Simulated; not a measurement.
**Thickness series in NbC**

The reference is NbC in the rock salt structure (space group Fm-3m, No. 225; a = 4.4819 Å). Axes: x, y, z lie along the cube axes.

Free-standing slabs (2 atom(s) a layer) normal to the z axis with 15 Å of vacuum; in-plane cell held at bulk.

The values are results of r2SCAN/PAW, no spin-orbit coupling, not measurements.

Notes on the quantities. layer's space group: with vacuum; excess energy per area of both faces: slab less bulk energy over the cell's area: twice a surface energy; uncertain by up to 0.2 J/m².

```tsv
case	layer's space group	thickness between the outermost nuclei	excess energy per area of both faces	shortest interatomic distance
base	–	–	–	2.241 Å
1 layer	P4/mmm (No. 123)	–	–	2.241 Å
2 layers	P4/nmm (No. 129)	2.23 Å	3.3 J/m²	2.128 Å
3 layers	P4/mmm (No. 123)	4.60 Å	3.1 J/m²	2.087 Å
4 layers	P4/nmm (No. 129)	6.77 Å	3.1 J/m²	2.039 Å
5 layers	P4/mmm (No. 123)	9.06 Å	3.1 J/m²	2.098 Å
6 layers	P4/nmm (No. 129)	11.27 Å	?	?
7 layers	P4/mmm (No. 123)	13.49 Å	3.1 J/m²	2.055 Å
```

Q: Fill in the withheld entries from the trend.

A: 
- 6 layers, excess energy per area of both faces: 3.0 J/m²
- 6 layers, shortest interatomic distance: 2.069 Å

Slab and bulk use different k-meshes, which limits the precision of the excess energy. Whether these cells are dynamically stable was not tested. The final runs are not spin-polarised. An odd electron count without spin: NbC.
